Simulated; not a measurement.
Consider this model of amorphous Al30O49 on fcc Al (111). Atoms 1 to 48 are the crystal's; the lateral cell is the crystal's, and c was relaxed. No test for moments was run.

```xyz
127
Lattice="8.5743 0.0000 0.0000 0.0000 9.9007 0.0000 0.0000 0.0000 20.8138" Properties=species:S:1:pos:R:3 pbc="T T T"
Al     0.9122     1.4042     0.9994
Al     2.6565     4.5176     0.0918
Al     1.0604     6.9298    20.4780
Al     2.3588     9.5287    20.3960
Al     4.0054     1.8928    20.6280
Al     5.8887     4.1627     0.3054
Al     3.8373     7.1052    20.4882
Al     5.4661     9.2950    20.5317
Al     7.0052     1.8472    20.2630
Al     0.1128     3.8928     0.5752
Al     6.0897     6.7074     0.7158
Al     8.1819     9.3288    20.5927
Al     1.1357     0.2045     3.3500
Al     8.1463     2.7142     2.9146
Al     1.2452     5.4732     2.5808
Al     8.1065     7.8106     2.1730
Al     3.8308     0.5099     2.0899
Al     2.5008     3.0231     2.4452
Al     4.1033     5.3878     2.3012
Al     2.5933     7.9122     2.5180
Al     6.8755     0.4180     2.0510
Al     5.3497     2.6993     2.4439
Al     7.0451     5.1780     2.6269
Al     5.3127     8.2542     2.8032
Al     7.8901     9.5377     5.3773
Al     0.8002     2.2009     5.1715
Al     8.4572     4.8833     5.0305
Al     0.9541     7.4374     4.6112
Al     2.2454     9.5624     5.8727
Al     3.6409     1.8484     4.6427
Al     2.5889     4.3942     4.9959
Al     3.8843     7.0360     4.8838
Al     5.0370     9.5305     5.3253
Al     6.4389     1.9836     5.0241
Al     5.2733     4.5492     4.6390
Al     6.7794     7.1067     4.7323
Al     8.0342     1.5228     7.3657
Al     0.9481     4.0525     8.1357
Al     8.2840     7.0175     8.8540
Al     1.7912     9.6275     8.6632
Al     2.5767     2.1918     7.1303
Al     4.1391     4.5047     7.6383
Al     2.1191     6.3542     6.8190
Al     3.9255     8.1567     7.6153
Al     5.1149     1.7198     7.6263
Al     6.6944     3.9628     6.8666
Al     6.0936     6.5238     7.2417
Al     6.4242     9.1398     7.7150
Al     2.9542     5.5433    15.7267
Al     7.9905     1.9184    15.1514
Al     3.7979     8.9906    13.1165
Al     5.3871     1.1253    13.8647
Al     0.3693     7.5167    15.4411
Al     0.1686     2.5171    18.3189
Al     0.9580     9.7479    16.6544
Al     2.9750     0.5454    10.9120
Al     0.7930     5.1328    11.0036
Al     0.4042     4.6662    14.1623
Al     0.8056     0.1080    13.2462
Al     3.5723     8.3214    15.8871
Al     7.1964     4.9726    19.0872
Al     3.6485     6.0131    11.8174
Al     4.0150     0.2131    18.1176
Al     4.2734     3.0393    16.0596
Al     7.4759     7.4863    18.3350
Al     7.1279     4.8144    16.3175
Al     2.7172     2.8743    18.2721
Al     3.0363     3.0600     9.7587
Al     8.1232     9.8726    10.1768
Al     6.5221     2.8035     9.6397
Al     5.2613     8.1187    10.2837
Al     6.6885     9.0434    12.7221
Al     7.6738     2.7647    12.0950
Al     5.4610     6.8581    14.0983
Al     5.5463     4.0594    13.6630
Al     6.4620     9.1837    15.9784
Al     2.9201     3.2437    13.1392
Al     6.4722     5.8056    11.3103
O      0.2087     1.3999    16.6794
O      1.9764     6.1485    11.6617
O      7.4954     1.6472    10.7479
O      6.3647     5.5639    13.2320
O      6.5796     9.1521     9.5618
O      0.9668     8.6206    19.5611
O      4.4271     6.6044    15.5463
O      0.2362     4.1596    12.4640
O      0.6079     8.4401     9.4575
O      0.2471     1.7368    13.5689
O      8.2901     9.4006    12.0271
O      8.0493     3.6325    15.2180
O      6.6540     6.1205    17.5238
O      3.9351     8.7082    19.5082
O      4.1089     4.4838    12.6973
O      2.8171     1.0518    19.3239
O      4.0618     7.2298    13.0535
O      2.0112     7.0481    15.9193
O      6.6535     8.1703    14.4821
O      2.5523     6.0218    19.8532
O      0.7276     9.1845    14.8462
O      2.9563     2.3455    11.5601
O      6.4788     0.9562    15.3675
O      4.3018     9.2731    11.2768
O      6.3426     2.5552    13.2750
O      3.1624     4.1984    16.8496
O      8.4342     6.3103    19.2609
O      3.5939     3.4611    19.7613
O      7.9943     6.0487    10.3759
O      2.5988     9.4037    17.0301
O      4.8459     6.2624    10.5278
O      7.7963     3.3519     8.3024
O      3.9938     2.3498    14.3619
O      6.3714     7.6534    11.7468
O      0.9012     5.8839     8.0873
O      5.3520     1.0290    19.5989
O      1.3983     3.8947     9.9084
O      5.0370     9.0030    16.9463
O      6.8452     8.7087    19.4170
O      5.5731     4.1406    15.4949
O      6.5869     3.9646    11.0383
O      4.0365     1.8676    17.2961
O      0.3374     0.8654     8.7699
O      2.4770     7.9579     0.6598
O      2.3693     9.8939    12.5893
O      8.2241     5.9845    15.1421
O      2.1540     4.4910    14.3803
O      8.0673     8.4797    16.8490
O      7.6083     3.8230    17.7473
```

The numbers are results of PBE, scalar-relativistic without spin-orbit coupling (plane waves to 420 eV, PAW), not measurements.

The film was packed at random, melted and quenched on the CHGNet potential while the crystal's atoms were held, annealed with the faces free, and all was then relaxed with DFT. O atoms were pushed apart under 1.9 Å during the dynamics, to hinder bonds among them. The hot cell started wider than the set density and was brought back towards it in steps. It is the lowest in DFT energy of 8 quenches. It is a model cell: composition and starting density were chosen by hand. No dispersion term was used.

Neighbours within Al-Al 2.66 Å, Al-O 2.24 Å, O-O 1.58 Å count as bonded. Two cations that share two anions don't count as bonded, nor two that share one unless they lie closer than Al-Al 2.59 Å.

### Question
Which bonds join crystal and film, and how many per nm² of interface (two interfaces a cell)?

### Answer
Al-O: 36 (21.2 per nm²), Al-Al: 1 (0.6 per nm²).

### Question
Give the coordination and bond lengths of the film's atoms.

### Answer

```
Item                                                                                                                               Result
---------------------------------  ------------------------------------------------------------------------------------------------------
Mean coordination of Al by anions  3.87 (2 with 2, 6 with 3, 17 with 4, 4 with 5, 1 with 6); 5 close contacts or bonds to cations besides
Mean coordination of O                                                                               3.10 (1 with 2, 42 with 3, 6 with 4)
Mean Al-O bond                                                                                                   1.843 Å (spread 0.089 Å)
Mean Al-Al close contact                                                                                         2.592 Å (spread 0.034 Å)
Bond angle at Al                                                                                                mean 107.1°, spread 20.9°
Bond angle at O                                                                                                 mean 114.4°, spread 17.1°
```
